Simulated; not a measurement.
**ZnCu2SnS4: response to strain**

Take ZnCu2SnS4 (space group I-4, No. 82; a = 5.317 Å, c = 10.643 Å) as the base. Axes: x, y, z lie along a, b, c of the conventional cell.

Strains are applied to the cell and any free atomic positions relax.

The values are results of LDA, no spin-orbit coupling, not measurements.

Notes on the quantities. energy relative to the base: free energy F.

```
variant                         energy relative to the base  shortest interatomic distance  band gap
------------------------------  ---------------------------  -----------------------------  --------
base                                             0 meV/atom                     4.243 bohr   0.14 eV
uniaxial strain ε_zz = −3.00 %                +6.3 meV/atom                     4.199 bohr   0.18 eV
uniaxial strain ε_zz = −2.25 %                +3.5 meV/atom                     4.210 bohr   0.17 eV
uniaxial strain ε_zz = −1.50 %                +1.5 meV/atom                     4.221 bohr   0.16 eV
uniaxial strain ε_zz = −0.75 %                +0.4 meV/atom                     4.232 bohr   0.15 eV
```

No phonon test of stability was made. The final runs are not spin-polarised. A zero or small gap of ZnCu2SnS4 can be the functional's error rather than a property of the material.
